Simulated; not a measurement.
**BaAg2GeS4, response to strain**

Take BaAg$_{2}$GeS$_{4}$ (space group I-42m, No. 121; a = 6.846 Å, c = 8.279 Å) as the base. Axes: x, y, z lie along a, b, c of the conventional cell.

Strains are applied to the cell and any free atomic positions relax; under biaxial strain the out-of-plane vector relaxes too.

Computed with PBE (PAW; 420 eV plane waves; no SOC).

```tsv
biaxial strain, plane normal [001], relaxed out of plane (%)	out-of-plane strain (%)
0	0.00
0.75	-1.12
1.5	-2.13
2.25	?
3	-3.83
```

### Question
Fit ε⊥ = −νε + γε² (strains in %) to the rows shown and predict the withheld row.

### Answer
Least squares on the printed values gives ν = 1.56 (the biaxial Poisson response) and γ = 0.096 (largest residual 0.00 %); this predicts -3.03 %, and the run gives -3.02 %, in agreement.

No phonon test of stability was made.
